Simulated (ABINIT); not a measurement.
Input and output of a relaxation of the atoms for CaO (rock salt with one atom displaced, which lowers the symmetry to I4mm; 2 atoms in the cell) (ABINIT).

Computed with PBE, PAW (JTH v2.0 PBE PAW) (plane waves; ABINIT 10.0.3).

The input file:

```
# CaO, JTH v2.0 PBE PAW
pp_dirpath "./"
pseudos "Ca.GGA_PBE-JTH.xml, O.GGA_PBE-JTH.xml"
acell 6.4465874533 6.4465874533 6.4465874533
rprim
         0.0000000000    0.7071067812    0.7071067812
         0.7071067812    0.0000000000    0.7071067812
         0.7071067812    0.7071067812    0.0000000000
natom 2
ntypat 2
znucl 20 8
typat 1 2
xcart
         2.4122150000    2.4122150000    0.1500011776
         2.4122150000    2.4122150000    2.4122150000
      Angstrom
ecut 24
pawecutdg 48
occopt 3
tsmear 0.00073499
nband 13
kptopt 1
ngkpt 7 7 7
nshiftk 1
shiftk 0 0 0
nstep 80
tolvrs 1.0e-11
ionmov 22
ntime 40
tolmxf 0.00389
prtwf 0
prtden 0
prtvol 1
enunit 1
```

The program printed (abridged):

```
--- !BeginCycle
solver: {iscf: 17, nstep: 80, nline: 4, wfoptalg: 10, }
tolerances: {tolvrs: 1.00E-11, }
...

     iter   Etot(hartree)      deltaE(h)  residm     nres2
 ETOT  1  -53.356794996957    -5.336E+01 8.132E-02 3.720E+01
 ETOT  2  -53.359649456308    -2.854E-03 1.307E-01 3.796E+01
 ETOT  3  -53.332116094637     2.753E-02 6.325E-03 1.595E+00
 ETOT  4  -53.333021331893    -9.052E-04 4.729E-03 1.863E-01
 ETOT  5  -53.332771786126     2.495E-04 2.867E-03 6.720E-03
   [... 5 lines left out ...]
 ETOT 11  -53.332792382233     3.239E-11 4.932E-05 1.735E-08
 ETOT 12  -53.332792382221     1.210E-11 7.189E-05 3.494E-10
 ETOT 13  -53.332792382221     1.563E-13 2.940E-05 3.037E-11
 ETOT 14  -53.332792382220     1.990E-13 4.417E-05 1.919E-13
 At SCF step   14       nres2   =  1.92E-13 < tolvrs=  1.00E-11 =>converged.

 Cartesian components of stress tensor (hartree/bohr^3)
  sigma(1 1)=  1.52127383E-07  sigma(3 2)=  0.00000000E+00
  sigma(2 2)=  1.52127383E-07  sigma(3 1)=  0.00000000E+00
  sigma(3 3)= -1.10458412E-04  sigma(2 1)=  0.00000000E+00

 ----iterations are completed or convergence reached----

 reduced coordinates (array xred) for    2 atoms
       0.018464995052      0.018464995052      0.981535009294
       0.512627007264      0.512627007264      0.487372997082
 cartesian forces (eV/Angstrom) at end:
    1     -0.00000000000000    -0.00000000000000    -0.07960610733455
    2      0.00000000000000     0.00000000000000     0.07960610733455
 frms,max,avg= 4.5960607E-02 7.9606107E-02   0.000E+00  0.000E+00 -5.630E-05 e/A
   [... lines left out ...]
 Fermi (or HOMO) energy (eV) =   6.26205   Average Vxc (eV)= -10.33601
total_energy        : -5.33340029311777E+01
   [... lines left out ...]
...

     1       -0.012627005091     -0.012627005091      0.012627005091
     2        0.012627005091      0.012627005091     -0.012627005091

-Cartesian components of stress tensor (GPa)         [Pressure=  2.0426E-01 GPa]
- sigma(1 1)= -1.64226727E-01  sigma(3 2)=  0.00000000E+00
- sigma(2 2)= -1.64226727E-01  sigma(3 1)=  0.00000000E+00
- sigma(3 3)= -2.84341453E-01  sigma(2 1)=  0.00000000E+00

 Calculation completed.
```

The run converged. 

Summary of the result:
| Property | Result |
|---|---|
| Free energy E − TS | -1451.29 eV |
| Top of the valence band (on the code's own zero) | 4.60 eV |
| Gap on the k-point mesh | 3.75 eV |
| Pressure | 0.20 GPa |
| Largest force (vector length) | 0.080 eV/Å |
| Relaxation steps | 3 |

The starting cell has typed, rounded lattice constants, without a prior relaxation at this level. Its lattice was rescaled by up to half a per cent. For this run, on top of that: one atom moved by 0.15 angstrom. The cell was held fixed. The relaxation stopped at its loose force threshold (0.00389 Ha/bohr), short of the ideal rock-salt positions, so the atoms are still slightly displaced and a force of 0.080 eV/Å remains.

These are the values that this program gave, and no reference: the one-centre exchange-correlation terms come from a truncated expansion.

Cost on one core of a shared machine: roughly 80 s.
